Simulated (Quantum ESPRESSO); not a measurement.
Output of a Quantum ESPRESSO run (abridged):

```
     G-vector sticks info
     --------------------
     sticks:   dense  smooth     PW     G-vecs:    dense   smooth      PW
     Sum        1861     933    261                95337    33763    5153

     bravais-lattice index     =            6
     lattice parameter (alat)  =       7.6129  a.u.
     unit-cell volume          =     705.5116 (a.u.)^3
     number of atoms/cell      =            7
     number of atomic types    =            3
     number of electrons       =       124.00
     number of Kohn-Sham states=           74
     kinetic-energy cutoff     =      50.0000  Ry
     charge density cutoff     =     400.0000  Ry
     scf convergence threshold =      1.0E-10
     mixing beta               =       0.7000
     number of iterations used =            8  plain     mixing
     Exchange-correlation= SLA  PZ   NOGX NOGC
                           (   1   1   0   0   0   0   0)

     crystal axes: (cart. coord. in units of alat)
               a(1) = (   1.000000   0.000000   0.000000 )
               a(2) = (   0.000000   1.000000   0.000000 )
               a(3) = (   0.000000   0.000000   1.599035 )

     reciprocal axes: (cart. coord. in units 2 pi/alat)
               b(1) = (  1.000000  0.000000  0.000000 )
               b(2) = (  0.000000  1.000000  0.000000 )
               b(3) = (  0.000000  0.000000  0.625377 )

     ./ti_lda_v1.4.uspp.F.UPF
     Pseudo is Ultrasoft + core correction, Zval = 12.0
     Using radial grid of  851 points,  6 beta functions with:
     Q(r) pseudized with  6 coefficients,  rinner =    1.000   1.000   1.000
                                                       1.000   1.000

     ./ga_lda_v1.4.uspp.F.UPF
     Pseudo is Ultrasoft + core correction, Zval = 19.0
     Using radial grid of  871 points,  6 beta functions with:
     Q(r) pseudized with  8 coefficients,  rinner =    1.250   1.250   1.250
                                                       1.250   1.250

     ./co_lda_v1.2.uspp.F.UPF
     Pseudo is Ultrasoft + core correction, Zval = 17.0
     Using radial grid of  863 points,  6 beta functions with:
     Q(r) pseudized with  8 coefficients,  rinner =    1.200   1.200   1.200
                                                       1.200   1.200

     atomic species   valence    mass     pseudopotential
     Ti               12.00    47.86700     Ti( 1.00)
     Ga               19.00    69.72300     Ga( 1.00)
     Co               17.00    58.93320     Co( 1.00)

     16 Sym. Ops., with inversion, found

   Cartesian axes

     site n.     atom                  positions (alat units)
         1        Ti     tau(   1) = (   0.0000000   0.0000000   0.0000000  )
         2        Ga     tau(   2) = (   0.0000000   0.5000000   0.4765445  )
         3        Ga     tau(   3) = (   0.0000000   0.5000000   1.1224909  )
         4        Ga     tau(   4) = (   0.5000000   0.0000000   0.4765445  )
         5        Ga     tau(   5) = (   0.5000000   0.0000000   1.1224909  )
         6        Ga     tau(   6) = (   0.5000000   0.5000000   0.0000000  )
         7        Co     tau(   7) = (   0.0000000   0.0000000   0.7995177  )

     number of k points=    12  Gaussian smearing, width (Ry)=  0.0073
                       cart. coord. in units 2pi/alat
        k(    1) = (   0.0000000   0.0000000   0.0000000), wk =   0.0266667
        k(    2) = (   0.0000000   0.0000000   0.2084590), wk =   0.0533333
        k(    3) = (   0.0000000   0.2000000   0.0000000), wk =   0.1066667
   [... 9 lines left out ...]

     Dense  grid:    95337 G-vectors     FFT dimensions: (  50,  50,  80)

     Smooth grid:    33763 G-vectors     FFT dimensions: (  36,  36,  60)

     Initial potential from superposition of free atoms

     starting charge     117.0000, renormalised to     124.0000

     negative rho (up, down):  6.754E-04 0.000E+00

     Self-consistent Calculation

     iteration #  1     ecut=    50.00 Ry     beta= 0.70
     Davidson diagonalization with overlap
     ethr =  1.00E-02,  avg # of iterations =  3.7

     total energy              =   -2396.31283073 Ry
     estimated scf accuracy    <     130.42093741 Ry

     iteration #  2     ecut=    50.00 Ry     beta= 0.70
     Davidson diagonalization with overlap
     ethr =  1.00E-02,  avg # of iterations =  5.6

     total energy              =   -2459.71714450 Ry
     estimated scf accuracy    <     415.87293402 Ry

     iteration #  3     ecut=    50.00 Ry     beta= 0.70
     Davidson diagonalization with overlap
     ethr =  1.00E-02,  avg # of iterations =  5.4

     total energy              =   -2492.94513981 Ry
     estimated scf accuracy    <      35.78590997 Ry

   [... 15 blocks of this kind left out ...]

     iteration # 19     ecut=    50.00 Ry     beta= 0.70
     Davidson diagonalization with overlap
     ethr =  6.12E-13,  avg # of iterations =  6.5

     negative rho (up, down):  4.201E-04 0.000E+00

     total energy              =   -2492.65410230 Ry
     estimated scf accuracy    <          6.2E-10 Ry

     iteration # 20     ecut=    50.00 Ry     beta= 0.70
     Davidson diagonalization with overlap
     ethr =  5.04E-13,  avg # of iterations =  1.9

     negative rho (up, down):  4.201E-04 0.000E+00

     End of self-consistent calculation

          k = 0.0000 0.0000 0.0000 (  4235 PWs)   bands (ev):

   -79.8268 -79.8082 -79.8082 -79.7445 -79.7445 -79.7442 -79.7442 -79.7110
   -79.7089 -79.7021 -79.7019 -79.6745 -79.6745 -79.6741 -79.6741 -79.4751
   -43.2344 -43.2344 -43.1975 -42.1992 -18.8289 -18.8289 -18.7309  -0.8911
   [... 7 lines left out ...]

          k = 0.0000 0.0000 0.2085 (  4204 PWs)   bands (ev):

   -79.8267 -79.8081 -79.8081 -79.7446 -79.7446 -79.7441 -79.7441 -79.7109
   -79.7086 -79.7024 -79.7017 -79.6746 -79.6746 -79.6741 -79.6741 -79.4751
   -43.2344 -43.2344 -43.1975 -42.1992 -18.8289 -18.8289 -18.7310  -0.8513
   [... 7 lines left out ...]

   [... 10 blocks of this kind left out ...]

     the Fermi energy is    14.4959 ev

!    total energy              =   -2492.65410230 Ry
     estimated scf accuracy    <          2.7E-11 Ry
     smearing contrib. (-TS)   =      -0.00214342 Ry
     internal energy E=F+TS    =   -2492.65195888 Ry

     The total energy is F=E-TS. E is the sum of the following terms:
     one-electron contribution =   -1840.29532716 Ry
     hartree contribution      =     982.52345291 Ry
     xc contribution           =    -289.25905271 Ry
     ewald contribution        =   -1345.62103192 Ry

     convergence has been achieved in  20 iterations

     negative rho (up, down):  4.201E-04 0.000E+00

     Forces acting on atoms (cartesian axes, Ry/au):

     atom    1 type  1   force =     0.00000000    0.00000000    0.00000000
     atom    2 type  2   force =     0.00000000    0.00000000   -0.00530933
     atom    3 type  2   force =     0.00000000    0.00000000    0.00530933
     atom    4 type  2   force =     0.00000000    0.00000000   -0.00530933
     atom    5 type  2   force =     0.00000000    0.00000000    0.00530933
     atom    6 type  2   force =     0.00000000    0.00000000    0.00000000
     atom    7 type  3   force =     0.00000000    0.00000000    0.00000000

     Total force =     0.010619     Total SCF correction =     0.000022

     negative rho (up, down):  4.201E-04 0.000E+00
          total   stress  (Ry/bohr**3)                   (kbar)     P=      -55.66
  -0.00037994   0.00000000   0.00000000          -55.89        0.00        0.00
   0.00000000  -0.00037994   0.00000000            0.00      -55.89        0.00
   0.00000000   0.00000000  -0.00037524            0.00        0.00      -55.20

   JOB DONE.
```

Question: Reconstruct the input of this run.

Answer: Other spellings and defaults could give the same log, and not every line can be read from it. The input that was run (DFT, LDA (PZ), plane waves, GBRV 1.5 ultrasoft (LDA) pseudopotentials):

```fortran
&control
 calculation = 'scf'
 outdir = './tmp/'
 pseudo_dir = './'
 tprnfor = .true.
 tstress = .true.
/
&system
 ibrav = 6
 A = 4.02856000
 C = 6.44181000
 nat = 7
 ntyp = 3
 ecutwfc = 50
 ecutrho = 400
 occupations = 'smearing'
 smearing = 'gaussian'
 degauss = 0.0073499
/
&electrons
 conv_thr = 1.0d-10
/
ATOMIC_SPECIES
Ti    47.8670  ti_lda_v1.4.uspp.F.UPF
Ga    69.7230  ga_lda_v1.4.uspp.F.UPF
Co    58.9332  co_lda_v1.2.uspp.F.UPF
ATOMIC_POSITIONS angstrom
Ti    0.00000000    0.00000000    0.00000000
Ga    0.00000000    2.01428000    1.91978822
Ga    0.00000000    2.01428000    4.52202178
Ga    2.01428000    0.00000000    1.91978822
Ga    2.01428000    0.00000000    4.52202178
Ga    2.01428000    2.01428000    0.00000000
Co    0.00000000    0.00000000    3.22090500
K_POINTS automatic
5 5 3  0 0 0
```

The starting cell comes from a database of computed structures (which also holds hypothetical and non-ambient phases and stackings), without a prior relaxation at this level. Spin polarisation is off. With a pressure of about -6 GPa the cell is away from its equilibrium volume at this level.
